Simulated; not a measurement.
# Input and output of a self-consistent single point for a (001) slab of Lu (cut from a parent of space group no. 194; 4 atoms in the cell) (unnamed code)

Computed with PBE, PAW files (plane waves; the unnamed code).

The input file:

Unnamed-code input:
```yaml
# Lu
crystal:
  lattice:
    - [3.51805000, 0.00000000, 0.00000000]
    - [-1.75902500, 3.04672100, 0.00000000]
    - [0.00000000, 0.00000000, 20.16920000]
  atoms:
    - { symbol: Lu, position: [0.34258600, 0.67594800, 0.43351100] }
    - { symbol: Lu, position: [0.66159100, 0.32457500, 0.29671700] }
    - { symbol: Lu, position: [0.33634700, 0.66986900, 0.70202100] }
    - { symbol: Lu, position: [0.65947600, 0.32960700, 0.56775100] }
basis:
  ecutwfc: 420.0
kpoints:
  mp_grid:
    grid: [10, 10, 1]
hamiltonian:
  xc: pbe
  pseudopotentials:
    paw: { folder: ./paw }
    kind: paw
scf:
  occupations:
    method: methfessel_paxton
    width: 0.2
output:
  forces: true
  eigenvalues: true
  stress: true
```

Output, abridged:

```
WARN dft: RAYON_NUM_THREADS=1 ignored (pool sized by the plan → 1); use --threads N
Pseudopotentials: kind: paw
Pseudopotential: Lu, paw, valence charge 25
Crystal: 4 atoms, lattice volume = 216.184 Å³
Basis set: ecut = 420 eV, 4177 PW (Γ), exchange–correlation on 48×48×270 points (8 copies of the dense FFT grid, shifted against one another)
Bands: 60, of which v1, the nominal top of the filled ones, is band 50 counted from 1 (49 counted from 0)
Symmetry: 1 space group operations
Space group: P1 (ITA 1), of the structure as read, at distance tolerance 6.0e-5 Å
k-points: 52 of 100 (time reversal used)
Initial density: superposition of atomic densities (neutral atoms: chi_scale 0, normalization atom)
Initial wavefunctions: pseudopotential atomic-orbital guess
Eigensolver: davidson
Functional: x = pbe(κ = 0.804, μ = 0.2195149727645171), c = pbe(β = 0.06672455060314922)
SCF iter   1: F=—  HF=-58932.791247 eV  |F-HF|=—  |Δ(HF+E_count)|=         —  Δρ=2.31e-2  dr2=2.49e1  ethr=3.10e-3  ⟨swp⟩=8.0  Hψ=12492  notcnv=0
all-band conjugate gradients solve this SCF's bands
preconditioner: auto → LDOS
SCF iter   2: F=—  HF=-58931.580333 eV  |F-HF|=—  |Δ(HF+E_count)|=    1.21e0  S|Δr|=    0.00e0  Δρ=2.28e-2  dr2=1.55e1  ethr=3.10e-3  ⟨swp⟩=6.9  Hψ=7670  notcnv=0  defer=157
SCF iter   3: F=—  HF=-58931.011926 eV  |F-HF|=—  |Δ(HF+E_count)|=   5.68e-1  S|Δr|=    0.00e0  Δρ=7.82e-3  dr2=3.43e0  ethr=3.10e-3  ⟨swp⟩=5.0  Hψ=6968  notcnv=0  defer=148
SCF iter   4: F=—  HF=-58930.885051 eV  |F-HF|=—  |Δ(HF+E_count)|=   1.27e-1  S|Δr|=    0.00e0  Δρ=3.91e-3  dr2=3.34e-1  ethr=3.10e-3  ⟨swp⟩=2.2  Hψ=3266  notcnv=0  defer=147
SCF iter   5: F=—  HF=-58930.876035 eV  |F-HF|=—  |Δ(HF+E_count)|=   9.02e-3  S|Δr|=    0.00e0  Δρ=2.27e-3  dr2=3.42e-2  ethr=3.34e-4  ⟨swp⟩=4.1  Hψ=6686  notcnv=0  defer=140
SCF iter   6: F=—  HF=-58930.866721 eV  |F-HF|=—  |Δ(HF+E_count)|=   9.31e-3  S|Δr|=    0.00e0  Δρ=9.69e-4  dr2=7.43e-3  ethr=3.42e-5  ⟨swp⟩=2.4  Hψ=4943  notcnv=0  defer=128
SCF iter   7: F=—  HF=-58930.866853 eV  |F-HF|=—  |Δ(HF+E_count)|=   1.32e-4  S|Δr|=    0.00e0  Δρ=4.05e-4  dr2=1.61e-3  ethr=7.43e-6  ⟨swp⟩=2.0  Hψ=5291  notcnv=0  defer=128
SCF iter   8: F=—  HF=-58930.866903 eV  |F-HF|=—  |Δ(HF+E_count)|=   4.95e-5  S|Δr|=    0.00e0  Δρ=2.00e-4  dr2=5.02e-4  ethr=1.61e-6  ⟨swp⟩=1.8  Hψ=3514  notcnv=0  defer=128
SCF iter   9: F=—  HF=-58930.866928 eV  |F-HF|=—  |Δ(HF+E_count)|=   2.52e-5  S|Δr|=    0.00e0  Δρ=1.05e-4  dr2=5.52e-5  ethr=5.02e-7  ⟨swp⟩=2.0  Hψ=5117  notcnv=0  defer=128
SCF iter  10: F=—  HF=-58930.867070 eV  |F-HF|=—  |Δ(HF+E_count)|=   1.42e-4  S|Δr|=    0.00e0  Δρ=4.00e-5  dr2=9.37e-6  ethr=5.52e-8  ⟨swp⟩=3.2  Hψ=7026  notcnv=0  defer=128
SCF iter  11: F=—  HF=-58930.867069 eV  |F-HF|=—  |Δ(HF+E_count)|=   5.43e-7  S|Δr|=    0.00e0  Δρ=1.56e-5  dr2=2.86e-6  ethr=9.37e-9  ⟨swp⟩=2.0  Hψ=5034  notcnv=0  defer=128
SCF iter  12: F=—  HF=-58930.867070 eV  |F-HF|=—  |Δ(HF+E_count)|=   2.15e-7  S|Δr|=    0.00e0  Δρ=7.28e-6  dr2=3.42e-7  ethr=2.86e-9  ⟨swp⟩=2.5  Hψ=5736  notcnv=0  defer=128
SCF iter  13: F=—  HF=-58930.867070 eV  |F-HF|=—  |Δ(HF+E_count)|=   7.73e-8  S|Δr|=    0.00e0  Δρ=8.45e-6  dr2=3.16e-7  ethr=1.00e-10  ⟨swp⟩=19.2  Hψ=26651  notcnv=0
SCF iter  14: F=-58930.867070 eV  HF=-58930.867070 eV  |F-HF|=2.17e-8  |Δ(HF+E_count)|=   9.11e-8  S|Δr|=    0.00e0  Δρ=2.59e-6  dr2=2.01e-8  ethr=1.00e-10  ⟨swp⟩=6.2  Hψ=19658  notcnv=0
SCF 1 converged in 14 iterations: F = -58930.867070 eV  dr2 = 2.01e-8
SCF converged after 14 iterations
Stability not checked (fill_not_monotonic)
Free energy (F): -58930.867070 eV
Harris-Foulkes:  -58930.867070 eV  (|F-HF|=2.17e-8)
Internal energy: -58930.852235 eV  (E = F + TS)
E sigma→0 (E₀):  -58930.863361 eV
Entropy (-TS):   -0.014834 eV (-3.709 meV/atom)
Fermi energy:    6.016191 eV
--- Per-component energies (eV) ---
  E_band       = -805.229947
  E_kinetic    = 1662.489518
  E_local      = -91051.697871  (includes V_loc(G=0)·N_el)
  E_nonlocal   = 2720.116405
  E_hartree    = 42873.511514
  E_xc         = -826.612629
  E_vxc        = -1004.747610  (∫ρ·V_xc dr)
  E_paw        = -29674.668699  (= ΣΔE_a)
  E_vpaw       = 1121.598976  (= ΣTr[D̂ρ^β])
  E_aug_tail   = -0.000060  (compensation charges beyond the density's cutoff)
  E_ewald      = 15366.009587
  E_smearing   = -0.014834  (= −TS)
  E_closure    = -0.000000  (closes the sum)
  Σ components = -58930.867070   (vs F -58930.867070, Δ=0.00e0)
--- Forces (eV/Å), atoms counted from 1 ---
  atom   1  Lu    -0.04302895    -0.07673828    -0.25911172
  atom   2  Lu     0.01309870     0.04149128     0.16111254
  atom   3  Lu    -0.01904949    -0.01443987    -0.07189714
  atom   4  Lu     0.04897951     0.04968701     0.16990857
  max |Σ_I F_I| component: 1.23e-5 eV/Å
--- Stress (GPa, compression-positive) ---
       -1.212141      -0.048237      -0.004949
       -0.048237      -1.083167      -0.043104
       -0.004949      -0.043104      -0.274044
  P = ⅓ Tr σ = -0.8565 GPa (-8.565 kbar)
  The stress holds the Pulay correction. Without it, at fixed plane waves, as pw.x and ABINIT print it: P = -0.8830 GPa
--- Band table (eV; the first three rows and the last of 52) ---
  k-point 0: bands = ["-50.7773", "-50.7316", "-50.0384", "-49.9872", "-21.4929", "-21.4552", "-21.2461", "-21.2460", "-21.2045", "-21.2042", "-20.8311", "-20.5493", "-20.5414", "-20.5355", "-20.4726", "-20.4717", "0.3131", "0.4694", "0.4817", [...]
  k-point 1: bands = ["-50.7759", "-50.7302", "-50.0368", "-49.9859", "-21.4875", "-21.4499", "-21.2771", "-21.2532", "-21.2356", "-21.2117", "-20.8246", "-20.5866", "-20.5448", "-20.5363", "-20.4987", "-20.4783", "0.4737", "0.4837", "0.5054", [...]
  k-point 2: bands = ["-50.7721", "-50.7265", "-50.0327", "-49.9826", "-21.4738", "-21.4360", "-21.3569", "-21.3161", "-21.2720", "-21.2306", "-20.8113", "-20.6645", "-20.5728", "-20.5664", "-20.5370", "-20.4937", "0.4868", "0.4897", "0.5042", [...]
  k-point 51: bands = ["-50.7624", "-50.7167", "-50.0218", "-49.9740", "-21.5580", "-21.5194", "-21.4401", "-21.4009", "-21.3206", "-21.2793", "-20.8694", "-20.8314", "-20.6513", "-20.6230", "-20.5848", "-20.5348", "0.4852", "0.4877", "0.4902", [...]
```

The run converged in 14 iterations.

The starting cell comes from a database of computed structures (which also holds hypothetical and non-ambient phases and stackings), without a prior relaxation at this level. The slab is cut from that crystal, and its faces are unrelaxed. Its atoms were displaced at random. Spin-orbit coupling is off.

Cost on one core of a shared machine: roughly 90 s.
